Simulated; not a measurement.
**The (111)B surface of zinc-blende AlAs, As-terminated, 2x2 cell from a buckled start (bottom of the slab: 3 H on 4 bottom sites)**

Calculation: PBE (plane waves to 420 eV, PAW).

Model: 35-atom slab, 12.6 Å thick at the start with caps and adatoms (thin: gaps and levels are the slab's own), 3x3x1 mesh, Fermi-Dirac 0.025 eV, dipole correction, 8 atoms held, the rest relaxed; no symmetry held; spin-polarised, started from a moment on one top As atom only; orders that need a larger cell were not tried, no spin-orbit, no U. In PBE it is, or lies within 0.01 eV a 1x1 cell of, the lowest of the 2 structures of its composition computed so far; larger cells were not tried.

```yaml
gap_of_the_slab_on_its_k_mesh: 0.25 eV
highest_filled_level_below_the_top_vacuum_level: 5.41 eV
energy_released_by_relaxation: 0.98 eV
magnetic_moment_of_the_cell: 3.00 μB
cost: around 30 core-minutes (rough)
```
